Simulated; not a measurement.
Cost and result by functional for the adsorption energy of F on monolayer 1H MoS2, one in a 3x3 cell, started at the site 'over Mo at depth 1.6 Å', in the program (plane waves, PAW). Single points on the PBE structure, on one kind of machine; costs are rough ratios of the slab run's core time (references not counted) to the cheapest single point. r2SCAN's cost holds its higher cutoff (500 against 420 eV). Differences are taken against r2SCAN for comparison alone: no measured value is at hand, so the table doesn't rank accuracy. The points keep PBE's geometry, so the relaxation of a polaron and the settling of charge on one site are left out.

Set-up: 28 atoms; mesh 2x2x1; 0.01 eV smearing; dipole correction on; 1 atoms held, the rest relaxed; no symmetry held; spin-polarised, ending with about 1.0 μB a cell; orders that need a larger cell were not tried, no spin-orbit, no U, no dispersion correction. At the end it is bonded to S. In PBE it is, or lies within 0.03 eV of, the lowest of the starts that converged. These notes are the PBE run's. r2SCAN: The program's check for a lower electronic state was not made. Adsorption energies are against ½ F2(g). A negative adsorption energy means that the adsorbate is more stable on the surface than in its reference.

```
functional                     relative cost  adsorption energy (eV)  less r2SCAN (eV)
-----------------------------  -------------  ----------------------  ----------------
RPBE                                       1                   -0.35              0.11
r2SCAN                                     2                   -0.45              0.00
PBE (the relaxed run's value)              –                   -0.47             -0.02
```

The values span 0.12 eV, while the single points' costs differ by a factor of roughly 2. Differences are of unrounded values.

The program is an electronic-structure code.
